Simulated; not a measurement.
CsCl-type TiCo: cohesive energy by level of theory

No measured value is used here.

```csv
level (code),value (eV/atom),cell (Å³/atom)
LDA,7.01,12.21
PBE,5.53,13.12
PBEsol,(withheld),12.62
PBE-D3(BJ),(withheld),12.62
rVV10,5.70,13.26
r²SCAN,(withheld),12.85
r²SCAN-D4,5.06,12.77
LC-ωPBE,3.57,12.27
r²SCAN0,3.32,12.55
r²SCANh,4.26,12.71
```

### Question
Fill in the missing entries.

### Answer

- PBEsol, value (eV/atom): 6.24
- PBE-D3(BJ), value (eV/atom): 6.09
- r²SCAN, value (eV/atom): 4.95

Free atoms are spin-polarised, in the lowest state found; at levels without +SOC their spin–orbit coupling is left out.  LC-ωPBE, r²SCAN0, r²SCANh: the run has no spin polarisation, so it can have missed a magnetic state. LC-ωPBE, r²SCAN0, r²SCANh: the free atom's electronic state is in doubt. Each level is taken at its own relaxed cell. Cutoffs and k meshes differ between the levels. The program's density-functional and Hartree–Fock values are scalar-relativistic unless marked +SOC, with PAW data made under PBE.
